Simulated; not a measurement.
## A computed series for YN: alloy series

The parent structure is YN in the rock salt structure (space group Fm-3m, No. 225; a = 4.896 Å).

The other end (x = 1) is YB in the rock salt structure (space group Fm-3m, No. 225; a hypothetical phase, not in the database extracts checked): 19.32 Å³/atom, gap zero; this end may not be an ambient phase.

B replaces a fraction x of N; each row is one arrangement (x, atoms in the cell, starting space group or random), fully relaxed.

The values are results of r2SCAN (plane waves to 500 eV, PAW, spin-orbit coupling left out), not measurements.

Notes on the quantities. deviation of the volume from the linear: Vegard-type) interpolation.

```json
[
 {"case": "base", "density": "5.83 g/cm³", "shortest interatomic distance": "2.448 Å", "deviation of the volume from the linear": "–"},
 {"case": "x(B) = 0.25, 8 atoms, P4/mmm", "density": "5.40 g/cm³", "shortest interatomic distance": "2.387 Å", "deviation of the volume from the linear": "-0.7 %"},
 {"case": "x(B) = 0.25, 8 atoms, C2/m", "density": "5.40 g/cm³", "shortest interatomic distance": "2.386 Å", "deviation of the volume from the linear": "-0.9 %"},
 {"case": "x(B) = 0.25, 8 atoms, Pmmm", "density": "5.42 g/cm³", "shortest interatomic distance": "2.411 Å", "deviation of the volume from the linear": "-1.2 %"},
 {"case": "x(B) = 0.5, 8 atoms, C2/m", "density": "5.04 g/cm³", "shortest interatomic distance": "1.862 Å", "deviation of the volume from the linear": "-1.8 %"}
]
```

Other magnetic orders, which the real material may have, were not ruled out. A trial with spin polarisation found a lower state for one case, which could not be relaxed; the values given are those without spin. These are small ordered cells, not random alloys; other orderings at the same x differ. Stability against distortions was not tested. Spin-polarised in the final run: Y4BN3 in the P4/mmm arrangement only; the other runs are not. YB has a high density of states at the Fermi level and may be magnetic at this level. Under x(B) = 0.5, 8 atoms, C2/m the cell changed shape so far that it is another structure.

The program is a first-principles code.
